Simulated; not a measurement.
Base system: TiGeO$_{3}$ (space group R-3, No. 148; a = 4.9770 Å, c = 19.7484 Å (hexagonal axes); a cell from a computed database, its experimental status unchecked; layered, stacked along the Cartesian z axis).

The values are results of PBEsol (plane waves to 420 eV, PAW, without spin-orbit coupling), not measurements.

One change was made to it. Results:

```tsv
quantity	base	after
band gap	1.13 eV	zero
volume per atom	14.12 Å³	10.11 Å³
```

Problem. Which of these changes matches the shifts?
A) Ti → Si
B) O → N
C) Ge → As

Solution. B, O → N. For comparison, the volume per atom in the other runs: Ge → As gives 13.54 Å³; Ti → Si gives 12.32 Å³.

Whether these cells are dynamically stable was not tested. As relaxed here, TiGeN3, TiAsO3 and SiGeO3 are hypothetical phases, not in the database extracts checked. No Hubbard U is applied, and correlation can decide whether such a compound is a metal. The final runs are not spin-polarised. TiGeN3 changed shape or symmetry markedly on relaxing and may have left the parent's structure type. No dispersion term is included in the PBEsol runs.

The program is an electronic-structure code.
